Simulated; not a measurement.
The starting structures come from a database of crystals and need not be the phases stable at ambient conditions.

 Where the default PAW files enter, the runs use the earlier of the program's two default sets.

By LDA and PBEsol, the system below comes out a metal.

Consider the following.

```
CELL_PARAMETERS angstrom
      4.34661     0.00000     0.00000
     -2.17330     3.76427     0.00000
      2.17330     1.25476     3.54899
ATOMIC_POSITIONS crystal
  In 0.00000 0.00000 0.00000
  Sb 0.00000 0.50000 0.50000
```

Space group of this cell: Fm-3m, rock salt. The cell is taken as given; by PBEsol its mean pressure is -2.7 GPa.

G/A is the ballistic conductance per area of the perfect crystal, averaged over 0.1 eV about the Fermi level. The current runs along the normal of the first two printed vectors, the (111) plane. All runs by the program, plane waves and PAW, without spin-orbit coupling; the base is PBEsol. The k-mesh across the current is 24 × 24, but 30 × 30 in the two runs whose lengths across the current shrink to 0.98, so small differences between these and the other rows may partly come from the mesh.

```csv
run,mean pressure (GPa),"G/A, both spins (10¹⁵ S/m²)"
base,-2.7,0.91
all lengths scaled by 0.98,0.3,0.92
all lengths scaled by 1.02,-4.9,0.89
lda in place of pbesol,-4.1,?
"lengths across the current scaled by 0.98, ions clamped",-0.8,0.88
"lengths across the current scaled by 1.02, ions clamped",-4.2,0.91
"lengths along the current scaled by 0.97, ions clamped",-1.3,?
"lengths along the current scaled by 1.03, ions clamped",-3.9,0.89
```

What belongs in the gaps?


- lda in place of pbesol, G/A, both spins (10¹⁵ S/m²): 0.93
- lengths along the current scaled by 0.97, ions clamped, G/A, both spins (10¹⁵ S/m²): 0.95
